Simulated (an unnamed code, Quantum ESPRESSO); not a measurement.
A Quantum ESPRESSO input for a self-consistent single point of Zr₂Al₃Zn (R-3m, 6 atoms in the cell) (DFT, PBEsol, plane waves, PSlibrary PAW (PBE) pseudopotentials):

```fortran
&control
  calculation = 'scf'
  prefix = 'pwscf'
  outdir = './work'
  pseudo_dir = './'
  tprnfor = .true.
  tstress = .true.
/
&system
  ibrav = 0
  nat = 6
  ntyp = 3
  ecutwfc = 55
  ecutrho = 330
  occupations = 'smearing'
  smearing = 'gauss'
  degauss = 0.0099958
  input_dft = 'pbesol'
/
&electrons
  conv_thr = 1.0d-10
  mixing_beta = 0.7
/
ATOMIC_SPECIES
Zr    91.2240  Zr.pbe-spn-kjpaw_psl.1.0.0.UPF
Al    26.9815  Al.pbe-n-kjpaw_psl.1.0.0.UPF
Zn    65.3800  Zn.pbe-dn-kjpaw_psl.1.0.0.UPF
CELL_PARAMETERS angstrom
   2.66596024     1.53919286     4.26784500
  -2.66596024     1.53919286     4.26784500
   0.00000000    -3.07838572     4.26784500
ATOMIC_POSITIONS crystal
Zr    0.62451300    0.62451300    0.62451300
Zr    0.37548700    0.37548700    0.37548700
Al    0.00000000    0.50000000    0.00000000
Al    0.00000000    0.00000000    0.50000000
Al    0.50000000    0.00000000    0.00000000
Zn    0.00000000    0.00000000    0.00000000
K_POINTS automatic
7 7 7  0 0 0
```

Task: Translate this input to the unnamed code.

Result: This is the input that was run; spellings and numerical settings could be chosen otherwise.

Unnamed-code input:
```yaml
# Zr2Al3Zn
crystal:
  lattice:
    - [2.665960, 1.539193, 4.267845]
    - [-2.665960, 1.539193, 4.267845]
    - [0.000000, -3.078386, 4.267845]
  atoms:
    - { symbol: Zr, position_ang: [-0.000000, -0.000000, 7.995974] }
    - { symbol: Zr, position_ang: [0.000000, 0.000000, 4.807561] }
    - { symbol: Al, position_ang: [-1.332980, 0.769597, 2.133923] }
    - { symbol: Al, position_ang: [0.000000, -1.539193, 2.133923] }
    - { symbol: Al, position_ang: [1.332980, 0.769597, 2.133923] }
    - { symbol: Zn, position_ang: [0.000000, 0.000000, 0.000000] }
basis:
  ecutwfc: 420.0 eV
kpoints:
  mp_grid:
    grid: [7, 7, 7]
hamiltonian:
  xc: pbesol
  pseudopotentials:
    paw: { folder: ./paw }
    kind: paw
scf:
  occupations:
    method: gaussian
    width: 0.136 eV
output:
  forces: true
  eigenvalues: true
  stress: true
```

Basis settings and potentials, where a program has them, do not carry over. This input uses DFT, PBEsol, plane waves, PAW files made with PBE.

The starting cell comes from a database of computed structures (which also holds hypothetical and non-ambient phases and stackings), without a prior relaxation at this level. Its lattice was rescaled by a random factor within 2.5 % of one.
